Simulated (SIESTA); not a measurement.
SIESTA run on a (001) slab of KBr (cut from a parent of space group no. 225; 8 atoms in the cell): self-consistent single point.

Level of theory: GGA PBE, numerical atomic orbitals DZP, PseudoDojo PBE standard norm-conserving potentials (rewritten from UPF to PSML) run with SIESTA.

The change in words: vacuum of 5 angstrom (first run: 14 Å). Reference geometry:
```
KBr
1.0
    4.64357     0.00000     0.00000
   -4.64357     4.64357     0.00000
    0.00000     0.00000    23.85049
Br K
4 4
Direct
  0.00000   0.50000   0.43117
  0.00000   0.00000   0.29350
  0.00000   0.50000   0.70651
  0.00000   0.00000   0.56883
  0.00000   0.00000   0.43117
  0.00000   0.50000   0.29350
  0.00000   0.00000   0.70651
  0.00000   0.50000   0.56883
```

Reference input (self-consistent single point, DFT, GGA PBE, numerical atomic orbitals DZP, PseudoDojo PBE standard norm-conserving potentials (rewritten from UPF to PSML)): XC.functional = GGA; XC.authors = PBE; potentials = PseudoDojo PBE standard; PAO.BasisSize = DZP; PAO.EnergyShift = 0.01 Ry; MeshCutoff = 350 Ry; kgrid.MonkhorstPack = 7 7 1; OccupationFunction = FD; ElectronicTemperature = 0.01 eV; MaxSCFIterations = 150; SCF.Mixer.Method = Pulay; SCF.Mixer.Weight = 0.1. This run's input differs from it in these lines:

```diff
@@ -14,3 +14,3 @@
     -8.775075541    8.775075541    0.000000000
-     0.000000000    0.000000000   45.070890259
+     0.000000000    0.000000000   28.063358916
 %endblock LatticeVectors
@@ -18,10 +18,10 @@
 %block AtomicCoordinatesAndAtomicSpecies
-    -2.321785000    2.321785000   10.283495659  1
-     0.000000000    0.000000000    6.999998976  1
-    -2.321785000    2.321785000   16.850489024  1
-     0.000000000    0.000000000   13.566992341  1
-     0.000000000    0.000000000   10.283495659  2
-    -2.321785000    2.321785000    6.999998976  2
-     0.000000000    0.000000000   16.850489024  2
-    -2.321785000    2.321785000   13.566992341  2
+     2.321785000    2.321785000    5.783493630  1
+     0.000000000    0.000000000    2.500005739  1
+     2.321785000    2.321785000   12.350484261  1
+     0.000000000    0.000000000    9.066996370  1
+     0.000000000    0.000000000    5.783493630  2
+     2.321785000    2.321785000    2.500005739  2
+     0.000000000    0.000000000   12.350484261  2
+     2.321785000    2.321785000    9.066996370  2
 %endblock AtomicCoordinatesAndAtomicSpecies
```

The program printed (abridged):

```
        iscf     Eharris(eV)        E_KS(eV)     FreeEng(eV)     dDmax    Ef(eV) dHmax(eV)
   scf:    1    -5002.752822    -4992.441722    -4992.441722  0.511564 -5.240164  2.486809
   scf:    2    -4992.707540    -4992.577400    -4992.577400  0.017304 -5.395210  2.122796
   scf:    3    -4993.037471    -4992.863749    -4992.863749  0.078437 -2.981834  0.525431
   scf:    4    -4992.882315    -4992.877803    -4992.877803  0.029836 -3.254144  0.133766
   scf:    5    -4992.876766    -4992.878717    -4992.878717  0.010649 -3.189798  0.096839
   scf:    6    -4992.881224    -4992.880361    -4992.880361  0.010824 -3.262747  0.039230
   scf:    7    -4992.880545    -4992.880471    -4992.880471  0.003416 -3.241779  0.009887
   scf:    8    -4992.880479    -4992.880477    -4992.880477  0.000451 -3.246764  0.002487
   scf:    9    -4992.880481    -4992.880479    -4992.880479  0.000635 -3.245418  0.000564
   scf:   10    -4992.880479    -4992.880479    -4992.880479  0.000021 -3.245258  0.000318
SCF Convergence by DM+H criterion
max |DM_out - DM_in|         :     0.0000205438
max |H_out - H_in|      (eV) :     0.0003182120
SCF cycle converged after 10 iterations

Using DM_out to compute the final energy and forces

siesta: E_KS(eV) =            -4992.8805

siesta: E_KS - E_eggbox =     -4992.8805

siesta: Atomic forces (eV/Ang):
     1   -0.000000   -0.000000   -0.006406
     2   -0.000000    0.000000   -0.244612
     3    0.000000    0.000000    0.244612
     4   -0.000000   -0.000000    0.006406
     5   -0.000000   -0.000000   -0.010952
     6    0.000000    0.000000   -0.115439
     7    0.000000    0.000000    0.115439
     8   -0.000000   -0.000000    0.010952
   Tot    0.000000   -0.000000   -0.000000
   Max    0.244612
   Res    0.078168    sqrt( Sum f_i^2 / 3N )
   Max    0.244612    constrained

   [... lines left out ...]
siesta: FreeEng =     -4992.880479
siesta: Cell volume =        320.217290 Ang**3
siesta:           5.19226632         -0.81794343  kBar
   [... lines left out ...]
              0.164

mulliken: Qtot =       64.000

Mulliken Atomic Populations:
Atom #   charge [q] valence [e]  Species
     1    -0.121163    7.121163  Br
     2    -0.161475    7.161475  Br
     3    -0.161475    7.161475  Br
     4    -0.121163    7.121163  Br
     5     0.081730    8.918270  K
     6     0.200908    8.799092  K
     7     0.200908    8.799092  K
     8     0.081730    8.918270  K
 Total     0.000000
```

The run converged in 10 iterations. Against the reference run the free energy goes down by 26.8 meV/atom, the largest force goes from 0.179 to 0.245 eV/Å and the gap on the mesh goes from 4.364 to 4.071 eV.

The starting cell has typed, rounded lattice constants, without a prior relaxation at this level. The slab is cut from that crystal, and its faces are unrelaxed. Its lattice was rescaled by up to half a per cent. Spin polarisation is off, which suits this closed-shell ionic slab; a gap of a slab can lie between surface states. Values carry the incompleteness of an atom-centred basis. Across only 5 Å of vacuum, the orbitals of facing surfaces can overlap and complete each other's basis, so the changes in energy, forces and gap mix this basis superposition with the true interaction between the slab's periodic images. The basis of the alkali or alkaline-earth atoms may lack their empty d shell, which can raise the gap.

Cost on one core of a shared machine: roughly 90 s.
